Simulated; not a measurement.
Consider Bi2Se3 in the Bi2Te3 type structure (space group R-3m, No. 166; a = 4.145 Å, c = 29.266 Å (hexagonal axes)). Axes: x lies along a and z along c of the hexagonal cell.

Computed with r2SCAN+rVV10 (PAW; 500 eV plane waves; no spin-orbit coupling).

Before the change:

| Quantity | Value |
|---|---|
| Band gap | 0.60 eV |
| Valence-band top at Γ | 0.00, -1.23, -1.23 eV |

The change: uniaxial stress, 0.5 GPa compression along x, with the cell and atoms free to relax against it.

Problem. How does this affect the band gap?

Solution. The band gap increases by 0.02 eV (0.60 eV → 0.62 eV).

Problem. Predict the new valence-band top at Γ.

Solution. The valence-band top at Γ (three highest levels, from the VBM) becomes 0.00, -1.21, -1.25 eV (base: 0.00, -1.23, -1.23 eV).

Problem. What happens to the energy relative to the base?

Solution. The energy rises by 0.3 meV/atom.

Spin-orbit coupling, missing from these runs, inverts the band edges of Bi2Se3 at Γ and makes it a topological insulator. The gaps here are those of the uninverted bands, and the real gap can respond differently to the load, even in sign. Load acts through the strain it causes; cell and atoms are relaxed under it. Stability under load was not tested beyond the relaxation.
